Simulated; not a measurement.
Bond-angle distributions (per cent of the angles at each element, bins of 10°) of a relaxed model of amorphous Co$_{27}$Ta$_{5}$B$_{17}$ at 9.48 g/cm³. The numbers are results of PBE, scalar-relativistic without spin-orbit coupling (plane waves to 420 eV, PAW), not measurements. In the spin-polarised cell the level spacing at the Fermi energy can part levels of unlike spin.

A CHGNet melt-quench gave the starting glass, which DFT then relaxed. The hot cell started wider than the set density and was brought back towards it in steps. It is the lowest in DFT energy of 3 quenches. It is a model cell: composition and starting density were chosen by hand, and all elements were melted together. No dispersion term was used. Its density started from a set value of 9.07 and ended at 9.48 g/cm³. The simulated quench (nominally 230 K/ps over its main leg) is rapid and tends to freeze in more defects than a deposited or slowly cooled glass has. One small periodic cell is one sample of the glass; other quenches scatter about these values. Volume and shape were free in the relaxation. On a 2×2×2 Γ-centred mesh force components of up to 0.18 eV/Å stay, since the relaxation ran on one k-point at (1/4, 1/4, 1/4).

The table starts at 50°. Smaller angles count towards the percentages but are not listed, so the columns do not add up to 100; at Ta they are a sizeable share.

Cut-offs for bonds: Co-Co 3.12 Å, Co-Ta 3.26 Å, Co-B 2.56 Å, Ta-Ta 3.74 Å, Ta-B 2.79 Å, B-B 2.08 Å.

| angle (°) | at Co | at Ta | at B |
|---|---|---|---|
| 50-60 | 19 | 12 | 1 |
| 60-70 | 9 | 4 | 18 |
| 70-80 | 5 | 4 | 26 |
| 80-90 | 5 | 13 | 8 |
| 90-100 | 11 | 11 | 3 |
| 100-110 | 12 | 9 | 2 |
| 110-120 | 10 | 6 | 6 |
| 120-130 | 7 | 6 | 9 |
| 130-140 | 5 | 8 | 14 |
| 140-150 | 6 | 5 | 8 |
| 150-160 | 5 | 2 | 3 |
| 160-170 | 2 | 3 | 0 |
| 170-180 | 1 | 1 | 0 |

They go with these counts of neighbours within the cut-offs, contacts between metal atoms included: Co mean 13.5, most often 13; Ta mean 17.2, most often 17; B mean 8.5, most often 9.
